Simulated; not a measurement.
Data:

```yaml
crystal:
  lattice:
    - [3.74240, 0.00000, 0.00000]
    - [-1.87120, 3.24101, 0.00000]
    - [0.00000, 0.00000, 12.84751]
  atoms:
    - { symbol: Se, position: [0.00000, 0.00000, 0.13354] }
    - { symbol: Zr, position: [0.66667, 0.33333, 0.25747] }
    - { symbol: Se, position: [0.33333, 0.66667, 0.38175] }
    - { symbol: Se, position: [0.66667, 0.33333, 0.61825] }
    - { symbol: Zr, position: [0.33333, 0.66667, 0.74253] }
    - { symbol: Se, position: [0.00000, 0.00000, 0.86646] }
```

No spin polarisation.

The values are results of PBE-D3(BJ) (PAW, scalar-relativistic without spin-orbit coupling), not measurements. Γ-centred 14×14×4 mesh, Fermi–Dirac width 0.05 eV.

Problem. Predict the gap character and band gap.

Solution. 
- Gap character (in this cell's own zone, which can be folded): indirect, A → M
- Band gap: 0.08 eV

Whether these cells are dynamically stable was not tested. The cell was made from ZrSe2 in the CdI2 type structure (space group P-3m1, No. 164; layered, stacked along the Cartesian z axis) by this change: the layers are restacked (two layers a cell, second shifted by a/√3 one way, start P-3m1; a/√3 is a third of the long diagonal of a hexagonal layer's cell, and shifts in brackets are in units of the in-plane vectors) and relaxed. The zero or small gap of ZrSe2 can change with the level of theory.
